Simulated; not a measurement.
# A computed series for BAs: response to strain

Base system: BAs in the zinc blende structure (space group F-43m, No. 216; a = 4.784 Å). Axes: x, y, z lie along the cube axes.

Strains are applied to the cell and any free atomic positions relax; under biaxial strain the out-of-plane vector relaxes too.

Computed with r2SCAN, no spin-orbit coupling.

Candidates:
(a) biaxial strain +0.83 %, plane normal [111], relaxed out of plane
(b) biaxial strain +0.42 %, plane normal [111], relaxed out of plane
(c) biaxial strain +2.08 %, plane normal [111], relaxed out of plane
(d) biaxial strain +1.67 %, plane normal [111], relaxed out of plane
(e) biaxial strain +1.25 %, plane normal [111], relaxed out of plane

Notes on the quantities. energy relative to the base: free energy F.

Problem. Order them by energy relative to the base, highest first.

Solution. (c) biaxial strain +2.08 %, plane normal [111], relaxed out of plane (+13 meV/atom), (d) biaxial strain +1.67 %, plane normal [111], relaxed out of plane (+8.7 meV/atom), (e) biaxial strain +1.25 %, plane normal [111], relaxed out of plane (+4.9 meV/atom), (a) biaxial strain +0.83 %, plane normal [111], relaxed out of plane (+2.2 meV/atom), (b) biaxial strain +0.42 %, plane normal [111], relaxed out of plane (+0.6 meV/atom)

Whether these cells are dynamically stable was not tested.
